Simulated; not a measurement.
Start of a relaxation of Au-slab on WS2 (a run towards one local minimum of the spacing) (WS2 trigonal-prismatic (1H); layers strained to one cell):

```
CELL_PARAMETERS angstrom
      8.35888     0.00000     0.00000
     -4.17944     7.23900     0.00000
      0.00000     0.00000    31.14100
ATOMIC_POSITIONS crystal
  S  0.23810 0.04762 0.28901
  S  0.38095 0.47619 0.28901
  S  0.52381 0.90476 0.28901
  S  0.66667 0.33333 0.28901
  S  0.80952 0.76190 0.28901
  S  0.95238 0.19048 0.28901
  S  0.09524 0.61905 0.28901
  W  0.19048 0.23810 0.33942
  W  0.33333 0.66667 0.33942
  W  0.47619 0.09524 0.33942
  W  0.61905 0.52381 0.33942
  W  0.76190 0.95238 0.33942
  W  0.90476 0.38095 0.33942
  W  0.04762 0.80952 0.33942
  S  0.23810 0.04762 0.38984
  S  0.38095 0.47619 0.38984
  S  0.52381 0.90476 0.38984
  S  0.66667 0.33333 0.38984
  S  0.80952 0.76190 0.38984
  S  0.95238 0.19048 0.38984
  S  0.09524 0.61905 0.38984
  Au 0.00000 0.00000 0.48296
  Au 0.00000 0.33333 0.48296
  Au 0.00000 0.66667 0.48296
  Au 0.33333 0.00000 0.48296
  Au 0.33333 0.33333 0.48296
  Au 0.33333 0.66667 0.48296
  Au 0.66667 0.00000 0.48296
  Au 0.66667 0.33333 0.48296
  Au 0.66667 0.66667 0.48296
  Au 0.88889 0.77778 0.55898
  Au 0.88889 0.11111 0.55898
  Au 0.88889 0.44444 0.55898
  Au 0.22222 0.77778 0.55898
  Au 0.22222 0.11111 0.55898
  Au 0.22222 0.44444 0.55898
  Au 0.55556 0.77778 0.55898
  Au 0.55556 0.11111 0.55898
  Au 0.55556 0.44444 0.55898
  Au 0.77778 0.88889 0.63499
  Au 0.77778 0.22222 0.63499
  Au 0.77778 0.55556 0.63499
  Au 0.11111 0.88889 0.63499
  Au 0.11111 0.22222 0.63499
  Au 0.11111 0.55556 0.63499
  Au 0.44444 0.88889 0.63499
  Au 0.44444 0.22222 0.63499
  Au 0.44445 0.55556 0.63499
  Au 0.00000 0.00000 0.71101
  Au 0.00000 0.33333 0.71101
  Au 0.00000 0.66667 0.71101
  Au 0.33333 0.00000 0.71101
  Au 0.33333 0.33333 0.71101
  Au 0.33333 0.66667 0.71101
  Au 0.66667 0.00000 0.71101
  Au 0.66667 0.33333 0.71101
  Au 0.66667 0.66667 0.71101
```

These are PBE+D3(BJ) (plane waves to 420 eV, PAW) values and carry that method's errors. Scalar-relativistic, without spin–orbit coupling. Its k-point mesh 5×5×1, Fermi–Dirac width 0.05 eV. A dipole correction is on.

Held fixed: the whole cell; x and y of atoms 40, 41, 42, 43, 44, 45, 46, 47, 48, 49, 50, 51, 52, 53, 54, 55, 56, 57 are held; free forces relaxed under 0.02 eV/Å.

Task: What does it relax into, and how much energy is released?

Result: The energy falls by 1.322 eV, and the end has space group P3, which the start had and the run cannot lower; the largest move of an atom within the cell is 0.343 Å (Au49).

```
CELL_PARAMETERS angstrom
      8.35888     0.00000     0.00000
     -4.17944     7.23900     0.00000
      0.00000     0.00000    31.14100
ATOMIC_POSITIONS crystal
  S  0.23825 0.04750 0.28418
  S  0.38076 0.47626 0.28424
  S  0.52374 0.90450 0.28424
  S  0.66667 0.33333 0.28421
  S  0.80925 0.76175 0.28418
  S  0.95250 0.19075 0.28418
  S  0.09550 0.61924 0.28424
  W  0.19048 0.23787 0.33482
  W  0.33333 0.66667 0.33496
  W  0.47635 0.09513 0.33485
  W  0.61878 0.52365 0.33485
  W  0.76213 0.95261 0.33482
  W  0.90487 0.38122 0.33485
  W  0.04739 0.80952 0.33482
  S  0.23815 0.04697 0.38535
  S  0.38063 0.47517 0.38541
  S  0.52483 0.90546 0.38541
  S  0.66667 0.33333 0.38535
  S  0.80882 0.76185 0.38535
  S  0.95303 0.19118 0.38535
  S  0.09454 0.61937 0.38541
  Au 0.00000 0.00000 0.47904
  Au 0.00017 0.33223 0.47812
  Au 0.00023 0.66588 0.47806
  Au 0.33206 0.99983 0.47812
  Au 0.33412 0.33435 0.47806
  Au 0.33333 0.66667 0.47990
  Au 0.66565 0.99977 0.47806
  Au 0.66667 0.33333 0.47522
  Au 0.66777 0.66794 0.47812
  Au 0.88917 0.77772 0.56014
  Au 0.88855 0.11083 0.56014
  Au 0.88839 0.44407 0.55885
  Au 0.22215 0.77816 0.56038
  Au 0.22228 0.11145 0.56014
  Au 0.22184 0.44399 0.56038
  Au 0.55601 0.77785 0.56038
  Au 0.55568 0.11161 0.55885
  Au 0.55593 0.44432 0.55885
  Au 0.77778 0.88889 0.63949
  Au 0.77778 0.22222 0.63857
  Au 0.77778 0.55556 0.63857
  Au 0.11111 0.88889 0.63949
  Au 0.11111 0.22222 0.63949
  Au 0.11111 0.55556 0.63918
  Au 0.44444 0.88889 0.63918
  Au 0.44444 0.22222 0.63857
  Au 0.44444 0.55556 0.63918
  Au 0.00000 0.00000 0.72202
  Au 0.00000 0.33333 0.72175
  Au 0.00000 0.66667 0.72175
  Au 0.33333 0.00000 0.72175
  Au 0.33333 0.33333 0.72175
  Au 0.33333 0.66667 0.72195
  Au 0.66667 0.00000 0.72175
  Au 0.66667 0.33333 0.72121
  Au 0.66667 0.66667 0.72175
```
